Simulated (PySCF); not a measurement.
PySCF 2.14.0, PBE0/def2-svp: C/C=C(/[SiH3])[SiH2]Cl, 15 atoms. The geometry is a generated start, not checked to be a minimum at this level.

- task = energy
- method = pbe0
- basis = def2-svp
- mol.max_memory = 7000 MB
- mf.init_guess = minao (default)
- mf.DIIS = CDIIS (default)
- mf.diis_space = 8 (default)
- mf.conv_tol = 1e-09 (default)
- mf.grids.level = 3 (default)
- basis functions (reference run) = 141
- grid points (reference run) = 187872

```xyz
15

C      2.2280    -0.3557     0.2766
C      0.8338    -0.8613     0.0526
C     -0.2995    -0.1434    -0.0950
Si    -1.9692    -0.9217    -0.3665
Si    -0.5207     1.6875    -0.0795
Cl    -0.3036     2.1737     1.8977
H      2.6087    -0.7388     1.2286
H      2.3017     0.7337     0.2988
H      2.8819    -0.7191    -0.5226
H      0.7782    -1.9516     0.0181
H     -2.4927    -0.5270    -1.6978
H     -1.8358    -2.4000    -0.3360
H     -2.9206    -0.5043     0.6919
H      0.5624     2.3647    -0.8354
H     -1.8528     2.1634    -0.5315
```
Charge 0, spin multiplicity 1.

The reference run uses exact four-centre integrals. Each setting ran once; only counts and results are compared.

Settings tried, all else as in the reference:
- COSX exchange (sgx_fit, pjs) with fitted J, mf.with_df.grids_level_i = 1, mf.with_df.grids_level_f = 4
- density fitting
- COSX exchange (sgx_fit, pjs) with fitted J, mf.with_df.grids_level_i = 1, mf.with_df.grids_level_f = 3
- COSX exchange (sgx_fit, pjs) with fitted J, mf.with_df.grids_level_i = 1, mf.with_df.grids_level_f = 2 (default)
- density fitting, auxbasis = autoaux
- COSX exchange (sgx_fit, pjs) with fitted J, mf.with_df.grids_level_i = 1, mf.with_df.grids_level_f = 1
- density fitting, auxbasis = def2-universal-jfit
- density fitting of J alone, exact K

Q: Which settings reproduce the reference to 1.0 meV/atom in energy?

A: Within it: density fitting, auxbasis = autoaux; density fitting; COSX exchange (sgx_fit, pjs) with fitted J, mf.with_df.grids_level_i = 1, mf.with_df.grids_level_f = 1; COSX exchange (sgx_fit, pjs) with fitted J, mf.with_df.grids_level_i = 1, mf.with_df.grids_level_f = 2 (default); COSX exchange (sgx_fit, pjs) with fitted J, mf.with_df.grids_level_i = 1, mf.with_df.grids_level_f = 3; density fitting of J alone, exact K; COSX exchange (sgx_fit, pjs) with fitted J, mf.with_df.grids_level_i = 1, mf.with_df.grids_level_f = 4. Outside: density fitting, auxbasis = def2-universal-jfit.

| setting | energy against the reference |
|---|---|
| density fitting, auxbasis = autoaux | +0.058 meV/atom |
| density fitting | −0.18 meV/atom |
| COSX exchange (sgx_fit, pjs) with fitted J, mf.with_df.grids_level_i = 1, mf.with_df.grids_level_f = 1 | −0.24 meV/atom |
| COSX exchange (sgx_fit, pjs) with fitted J, mf.with_df.grids_level_i = 1, mf.with_df.grids_level_f = 2 (default) | −0.27 meV/atom |
| COSX exchange (sgx_fit, pjs) with fitted J, mf.with_df.grids_level_i = 1, mf.with_df.grids_level_f = 3 | −0.30 meV/atom |
| density fitting of J alone, exact K | −0.30 meV/atom |
| COSX exchange (sgx_fit, pjs) with fitted J, mf.with_df.grids_level_i = 1, mf.with_df.grids_level_f = 4 | −0.30 meV/atom |
| density fitting, auxbasis = def2-universal-jfit | +2500 meV/atom |

Total energies are compared; such shifts often cancel in part in energy differences. sgx_fit (COSX, pjs=True) fits J as well, so its difference is the sum of the grid's shift in exchange and the fit's in Coulomb. def2-universal-jfit is made for Coulomb alone and misses functions that exchange needs. Also tried and not ranked: density fitting, auxbasis = def2-universal-jkfit (same energy as a listed run). The tolerance is a choice made for this comparison.
